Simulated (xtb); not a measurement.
xtb 6.7.1, GFN2-xTB: Zr(H)(acac)3, 44 atoms. The geometry is a generated start, not checked to be a minimum at this level.

```
Property                                                                                                       Result
------------------------  -------------------------------------------------------------------------------------------
method                                                                                                       GFN2-xTB
--acc                                                                                                     1 (default)
--etemp (K)                                                                                             300 (default)
detailed input (--input)  none: ANC optimiser, Lindh (1995) Hessian, microcycle=20, maxdispl=1.0, hlow=0.01 (default)
basis functions                                                                                                   116
valence electrons                                                                                                 122
```

Charge 0 and multiplicity 1 are set for this test and not shown to be the ground state.

The structure is relaxed from this start with --opt LEVEL for the levels crude, sloppy, loose, lax, normal, tight, vtight, extreme, once each. Up to the end of the extreme run atoms move by at most 0.88 Å along an axis.

What is the loosest level that ends within 5 meV of the extreme run, and how many cycles does it take?

normal: 56 cycles against 88, ending 0.90 meV above.

```
level    cycles  energy above the extreme run (meV)  gradient norm (eV/Å)
-------  ------  ----------------------------------  --------------------
crude         1                                  31                  0.19
sloppy        1                                  31                  0.19
loose         1                                  31                  0.19
lax           4                                  30                  0.13
normal       56                                0.90                 0.036
tight        69                                0.14                 0.017
vtight       84                          under 0.01                0.0037
extreme      88                                   —                0.0011
```
